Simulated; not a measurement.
Defect migration in TiSi2 (Cmcm): interstitial O, neutral cell. The step: a concerted move, in which O travels most; the atom moves 1.33 Å along (0.04, 0.10, 0.00) of the unit cell; the moving atom starts with neighbours Si at 1.66; 2 Ti at 2.07, Ti at 2.11 Å and ends with Si at 1.71, Si at 1.83; 2 Ti at 2.09 Å. DFT values are from the program (plane-wave PAW, 420 eV unless said) in a cell of 72 host sites, spin-restricted, static, with no finite-size correction. Sites that were not tried may lie lower. The start lies 0.19 eV above the lowest site run (PBE). For the PBE band: the saddle point's order was not checked, and it lies on a symmetry element of the cell, where a band can be held.

```json
[
 {"Level": "PBE, a 2×1×2 k-point mesh shifted by half a step along a and c, band relaxed", "Forward barrier (eV)": "0.59", "Cost of the band or of the saddle's single point": "roughly 70 core-minutes"},
 {"Level": "PBE, a 3×2×4 k-point mesh shifted by half a step, same geometries", "Forward barrier (eV)": "0.57", "Cost of the band or of the saddle's single point": "very roughly 8 core-minutes"},
 {"Level": "r2SCAN at 500 eV, a 2×1×2 k-point mesh shifted by half a step along a and c, same geometries", "Forward barrier (eV)": "…", "Cost of the band or of the saddle's single point": "about 4 core-minutes (a rough figure)"}
]
```

Problem. What belongs in the gaps?

Solution. 
- r2SCAN at 500 eV, a 2×1×2 k-point mesh shifted by half a step along a and c, same geometries, Forward barrier (eV): 0.64

The program is a first-principles code.
